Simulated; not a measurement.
The decay constant κ of evanescent states in the gap governs leakage through a thin film.

Given:

```
AlAs
1.0
    4.01340     0.00000     0.00000
   -2.00670     3.47570     0.00000
    2.00670    -1.15857     3.27692
Al As
1 1
Cartesian
  0.00000   0.00000   0.00000
  4.01340   0.00000   2.45769
```

The cell is taken as given.

Transport runs along the normal of the first two printed cell vectors, the (111) plane of the conventional cell.

The gap is the functional's own. No spin-orbit coupling. Mid-gap values are those at the computed energy nearest the middle.

### Question
Compute, with r2SCAN, the band gap and the smallest decay constant κ at mid-gap.

### Answer
Gap 1.81 eV on a 10×10×10 mesh; κ = 0.130 1/Å, at the zone centre.
